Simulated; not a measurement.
For cubic perovskite TlCdF3, PBEsol+SOC (PAW) gives:

| Property | Value |
|---|---|
| lattice constant a | 4.397 Å |
| bulk modulus B0 | 67.2 GPa |
| band gap at the measured cell | 3.49 eV |

Problem. What does r²SCAN (plane waves, PAW) give for the same quantities?

Solution. 
- lattice constant a: 4.409 Å (increases by 0.3 %)
- bulk modulus: 69.7 GPa (rises by 3.7 %)
- band gap at the measured cell: 4.28 eV (goes up by 0.79 eV)

Changes are worked out from the printed values.

Unless a cell is named, each level is at its own relaxed cell (PBEsol+SOC 17.00, r²SCAN 17.14 Å³/atom).

Levels without +SOC leave out spin–orbit coupling, which shifts energies and cells of such heavy elements.

Levels without +SOC have no spin–orbit coupling; where heavier elements are present it shifts gaps, mostly down, and can invert bands. Density-functional gaps are differences of (generalised) Kohn–Sham levels.

The program's density-functional and Hartree–Fock values are scalar-relativistic unless marked +SOC, with PAW data made under PBE.
